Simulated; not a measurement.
Response to strain in InSb

Take InSb in the zinc blende structure (space group F-43m, No. 216; a = 6.556 Å) as the base. Axes: x, y, z lie along the cube axes.

Strains are applied to the cell and any free atomic positions relax; under biaxial strain the out-of-plane vector relaxes too.

The values are results of DFT with r2SCAN, PAW potentials and a 500 eV plane-wave cutoff, scalar-relativistic without spin-orbit coupling, not measurements.

Notes on the quantities. pressure: mean of the normal stresses, compression positive; energy relative to the base: free energy F.

| change | pressure | volume per atom | energy relative to the base | band gap |
|---|---|---|---|---|
| base | 0.0 GPa | 35.23 Å³ | 0 meV/atom | zero |
| biaxial strain +0.42 %, plane normal [111], relaxed out of plane | -0.3 GPa | 35.44 Å³ | +0.4 meV/atom | zero |
| biaxial strain +0.83 %, plane normal [111], relaxed out of plane | -0.5 GPa | 35.64 Å³ | +1.4 meV/atom | zero |
| biaxial strain +1.25 %, plane normal [111], relaxed out of plane | -0.7 GPa | 35.86 Å³ | +3.1 meV/atom | zero |
| biaxial strain +1.67 %, plane normal [111], relaxed out of plane | -1.0 GPa | 36.07 Å³ | +5.5 meV/atom | not resolved |
| biaxial strain +2.08 %, plane normal [111], relaxed out of plane | -1.2 GPa | 36.28 Å³ | +8.4 meV/atom | not resolved |
| biaxial strain +2.50 %, plane normal [111], relaxed out of plane | -1.4 GPa | 36.50 Å³ | +12 meV/atom | not resolved |

Spin-orbit coupling, missing from these runs, strongly splits the top of InSb's valence band, so the gap column should not be carried over to real InSb, which is a narrow-gap semiconductor without strain. In the last three rows the gap is not resolved: in these runs tension inverts the order of the bands at Γ, and the valence and conduction bands come close to each other between the sampled k-points. Stability against distortions was not tested. All final runs are without spin polarisation. Gaps under 0.05 eV, about the width of the smearing, are given as zero. A zero or small gap of InSb can be the functional's error rather than a property of the material.
